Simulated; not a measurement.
Input for (Ga,Bi)2O3 alloy cell BiGa7O12 (beta-gallia start):

Input:
```yaml
crystal:
  lattice:
    - [4.893038217, -1.576954856, 5.834958509]
    - [6.326007495, 4.689025685, -0.018737545]
    - [-1.54990854, 6.394848983, 5.963839259]
  atoms:
    - { symbol: Ga, position: [0.842859589, 0.854984517, 0.840566124] }
    - { symbol: Ga, position: [0.086602077, 0.598180228, 0.571158833] }
    - { symbol: Ga, position: [0.602331224, 0.080244123, 0.118301626] }
    - { symbol: Ga, position: [0.358503193, 0.328938307, 0.346935393] }
    - { symbol: Ga, position: [0.906728007, 0.409456107, 0.412009684] }
    - { symbol: Ga, position: [0.149053582, 0.155666107, 0.187477588] }
    - { symbol: Ga, position: [0.65887268, 0.667247046, 0.634662732] }
    - { symbol: Bi, position: [0.392969795, 0.915500892, 0.909281446] }
    - { symbol: Ga, position: [0.021053361, 0.773483346, 0.179839149] }
    - { symbol: Bi, position: [0.277109452, 0.48118685, 0.912050751] }
    - { symbol: Ga, position: [0.798929342, 0.028769431, 0.417665619] }
    - { symbol: Ga, position: [0.557018381, 0.285094099, 0.648827004] }
    - { symbol: Ga, position: [0.719538654, 0.467523897, 0.085925751] }
    - { symbol: Ga, position: [0.946284603, 0.238726354, 0.834806035] }
    - { symbol: Ga, position: [0.462150601, 0.709596964, 0.334956482] }
    - { symbol: Ga, position: [0.202471728, 0.963906239, 0.580278271] }
    - { symbol: O, position: [1.009032701, 0.019958824, 0.755619587] }
    - { symbol: O, position: [0.243707849, 0.762926158, 0.485868246] }
    - { symbol: O, position: [0.736877308, 0.265908961, 1.001130908] }
    - { symbol: O, position: [0.500321711, 0.510699361, 0.241303454] }
    - { symbol: O, position: [0.770680253, 0.232175397, 0.499887052] }
    - { symbol: O, position: [0.002976808, 0.984319882, 0.252429183] }
    - { symbol: O, position: [0.530205779, 0.488516905, 0.730523977] }
    - { symbol: O, position: [0.221678218, 0.714550044, 0.019928936] }
    - { symbol: O, position: [0.08345244, 0.563720174, 0.353268468] }
    - { symbol: O, position: [0.348815589, 0.279903816, 0.14387651] }
    - { symbol: O, position: [0.829520876, 0.814521938, 0.578897642] }
    - { symbol: O, position: [0.610879504, 0.075094341, 0.823616682] }
    - { symbol: O, position: [0.681762193, 0.677438056, 0.908711621] }
    - { symbol: O, position: [0.914673203, 0.437694557, 0.647506663] }
    - { symbol: O, position: [0.414247753, 0.931723389, 0.173549552] }
    - { symbol: O, position: [0.154775878, 0.182015451, 0.414451381] }
    - { symbol: O, position: [0.430837066, 0.884324258, 0.654206677] }
    - { symbol: O, position: [0.682183622, 0.637566412, 0.420032477] }
    - { symbol: O, position: [0.138437913, 0.204195454, 0.949565839] }
    - { symbol: O, position: [0.928926672, 0.394077898, 0.190924111] }
    - { symbol: O, position: [0.333391951, 0.360318279, 0.561857538] }
    - { symbol: O, position: [0.584499679, 0.10218346, 0.331137863] }
    - { symbol: O, position: [0.050769205, 0.65288747, 0.777421249] }
    - { symbol: O, position: [0.81486943, 0.864774961, 0.069541855] }
basis:
  ecutwfc: 420
  ecutrho_ratio: 4
  xc_grid: 2
kpoints:
  mp_grid: { grid: [3, 3, 3] }
  band_path: { path: [VBM, CBM], npoints: 4 }
hamiltonian:
  xc: pbe
  dispersion: none
  pseudopotentials: { kind: paw }
scf:
  n_extra_bands: 24
  occupations: { method: fermi_dirac, width: 0.01 }
output:
  forces: true
  stress: true
  eigenstates:
    kpoints:
      - [0.0, 0.0, 0.0]
      - [-0.5, -0.5, 0.0]
      - [-0.5, 0.0, -0.5]
      - [0.0, -0.5, -0.5]
    e_range: [-4.0, 6.0]
    localisation: true
relax:
  f_tol: 0.03
  max_steps: 90
  cell: { stress_tol: 0.15 }
```

The numbers are results of PBE (plane waves to 420 eV, PAW), not measurements. Spin–orbit coupling is left out. Its k-point mesh 3×3×3, Fermi–Dirac width 0.01 eV.

Problem. Write the closing report of this run, without the band table and long remarks, to eight decimals at most.

Solution. 
```
SCF converged after 5 iterations
Free energy (F): -91382.122011 eV
Harris-Foulkes:  -91382.122011 eV  (|F-HF|=7.09e-9)
Internal energy: -91382.122011 eV  (E = F + TS)
E sigma→0 (E₀):  -91382.122011 eV
Fermi energy:    9.156646 eV
--- Per-component energies (eV) ---
  E_band       = -786.480606
  E_kinetic    = 6419.993845
  E_local      = -37582.946339  (includes V_loc(G=0)·N_el)
  E_nonlocal   = 8340.615401
  E_hartree    = 16383.910275
  E_xc         = -3012.430787
  E_vxc        = -3328.445236  (∫ρ·V_xc dr)
  E_paw        = -53091.645148  (= ΣΔE_a)
  E_vpaw       = -7403.576486  (= ΣTr[D̂ρ^β])
  E_aug_tail   = 0.056601  (compensation charges beyond the density's cutoff)
  E_ewald      = -28839.675859
  E_smearing   = 0.000000  (= −TS)
  E_closure    = 0.000000  (closes the sum)
  Σ components = -91382.122011   (vs F -91382.122011, Δ=0.00e0)
--- Forces (eV/Å), atoms counted from 1 ---
  atom   1  Ga     0.01253951     0.01109669     0.00256573
  atom   2  Ga    -0.00145756     0.00579182    -0.00201701
  atom   3  Ga     0.00036333     0.00452697     0.00197181
  atom   4  Ga    -0.00664483     0.00109408    -0.00524114
  atom   5  Ga    -0.00683879    -0.00238411     0.00123904
  atom   6  Ga    -0.00993085     0.00281963     0.00241797
  atom   7  Ga     0.00262798    -0.01712283     0.00477701
  atom   8  Bi    -0.01569133    -0.01549301     0.01151669
  atom   9  Ga    -0.00764813     0.00710395     0.00907610
  atom  10  Bi     0.02916354    -0.01034910    -0.00389577
  atom  11  Ga    -0.00524662     0.00451255    -0.00072968
  atom  12  Ga     0.00795650     0.00870354     0.00360760
  atom  13  Ga    -0.00697231     0.00531369    -0.00964765
  atom  14  Ga    -0.01094949    -0.00405893    -0.00716726
  atom  15  Ga     0.00366763    -0.00960749    -0.01457808
  atom  16  Ga    -0.00337658     0.00704652    -0.01491385
  atom  17  O      0.00103176    -0.00348030     0.01380837
  atom  18  O      0.00539760     0.00794929     0.00842142
  atom  19  O     -0.00174864    -0.00979616     0.00708000
  atom  20  O      0.00129116     0.00112373     0.00438316
  atom  21  O      0.00406961    -0.00424835    -0.00514407
  atom  22  O      0.00342806    -0.00448794    -0.00208840
  atom  23  O     -0.00803496     0.00490637    -0.00364156
  atom  24  O      0.01419167     0.00073839    -0.00295681
  atom  25  O      0.00788759    -0.00518900     0.00067752
  atom  26  O      0.00316521     0.01010891     0.00190045
  atom  27  O      0.00114913     0.00066726    -0.00293172
  atom  28  O     -0.00026506     0.00125041    -0.00670704
  atom  29  O      0.00825302     0.00815210    -0.01814254
  atom  30  O     -0.00848056     0.00596230    -0.01033502
  atom  31  O     -0.01236318    -0.01146057     0.00488008
  atom  32  O      0.00449563     0.00309637     0.00554353
  atom  33  O     -0.00535639     0.00761627    -0.00140339
  atom  34  O      0.00372151    -0.00213120    -0.00013752
  atom  35  O     -0.00791303    -0.00625981    -0.00149341
  atom  36  O     -0.00450602     0.00256147    -0.00378915
  atom  37  O     -0.00014364     0.00103429    -0.00092005
  atom  38  O      0.00343735     0.00129951     0.01103070
  atom  39  O      0.01008573    -0.01927716     0.01825370
  atom  40  O     -0.00434634     0.01087160     0.00473123
  max |Σ_I F_I| component: 9.22e-6 eV/Å
--- Stress (GPa, compression-positive) ---
       -0.016140       0.017886       0.004536
        0.017886       0.037765       0.079344
        0.004536       0.079345       0.000263
  P = ⅓ Tr σ = 0.0073 GPa (0.073 kbar)
--- Relaxed structure (7 steps of the walk, 7 accepted, 2 SCFs on fresh bases) ---
  F+E_penalty+E_count = -91382.12201146 eV   max|allowed force component| = 2.916e-2 eV/Å   (the final SCF, on the basis selected at the relaxed cell)
  cell:  # Å, volume = 478.8389 Å³
    - [4.89075867, -1.44662107, 5.75474746]
    - [6.30848225, 4.68579106, 0.09760807]
    - [-1.61987114, 6.63933840, 6.15004635]
  atoms:
    - { symbol: Ga, position: [0.84586238, 0.85649660, 0.85772336] }
    - { symbol: Ga, position: [0.08704604, 0.59824921, 0.57676775] }
    - { symbol: Ga, position: [0.59698095, 0.08154363, 0.12884720] }
    - { symbol: Ga, position: [0.34768817, 0.33030472, 0.35064824] }
    - { symbol: Ga, position: [0.91112086, 0.40541463, 0.40690473] }
    - { symbol: Ga, position: [0.15128224, 0.15510889, 0.17806266] }
    - { symbol: Ga, position: [0.66056734, 0.66905875, 0.61612144] }
    - { symbol: Bi, position: [0.39320291, 0.91089011, 0.90359977] }
    - { symbol: Ga, position: [0.03320535, 0.76548132, 0.17735903] }
    - { symbol: Bi, position: [0.28779354, 0.47015955, 0.90595106] }
    - { symbol: Ga, position: [0.80656109, 0.02584626, 0.41114532] }
    - { symbol: Ga, position: [0.56230702, 0.28217326, 0.64315490] }
    - { symbol: Ga, position: [0.71150222, 0.46645396, 0.09479233] }
    - { symbol: Ga, position: [0.93599140, 0.25053431, 0.83812568] }
    - { symbol: Ga, position: [0.45183092, 0.71408827, 0.33405609] }
    - { symbol: Ga, position: [0.19586710, 0.96638346, 0.58740114] }
    - { symbol: O, position: [1.00930810, 0.02563239, 0.76414809] }
    - { symbol: O, position: [0.23763329, 0.76910223, 0.48863461] }
    - { symbol: O, position: [0.72306121, 0.27529229, 1.00274614] }
    - { symbol: O, position: [0.49137895, 0.51132502, 0.24800079] }
    - { symbol: O, position: [0.77909000, 0.22292953, 0.49759332] }
    - { symbol: O, position: [0.00961357, 0.97967029, 0.24716968] }
    - { symbol: O, position: [0.54174022, 0.48486014, 0.72036868] }
    - { symbol: O, position: [0.22696557, 0.70018548, 0.01642603] }
    - { symbol: O, position: [0.08475976, 0.55904883, 0.35223518] }
    - { symbol: O, position: [0.33869823, 0.28558430, 0.14629822] }
    - { symbol: O, position: [0.83290224, 0.80894699, 0.56493815] }
    - { symbol: O, position: [0.60772890, 0.07171917, 0.81605089] }
    - { symbol: O, position: [0.68716667, 0.68057578, 0.92832208] }
    - { symbol: O, position: [0.91848568, 0.44062390, 0.64989306] }
    - { symbol: O, position: [0.41215946, 0.93439166, 0.17060316] }
    - { symbol: O, position: [0.15955287, 0.18056715, 0.41890414] }
    - { symbol: O, position: [0.43155316, 0.88380211, 0.65802898] }
    - { symbol: O, position: [0.68110009, 0.63820882, 0.41283996] }
    - { symbol: O, position: [0.13386533, 0.21607892, 0.94776365] }
    - { symbol: O, position: [0.92624711, 0.38977860, 0.19540725] }
    - { symbol: O, position: [0.33281610, 0.36114299, 0.56074756] }
    - { symbol: O, position: [0.58309937, 0.10117248, 0.33197597] }
    - { symbol: O, position: [0.05481554, 0.66121818, 0.77705523] }
    - { symbol: O, position: [0.81744893, 0.86995577, 0.07318843] }
```

Cost: around 40 core-minutes (rough).
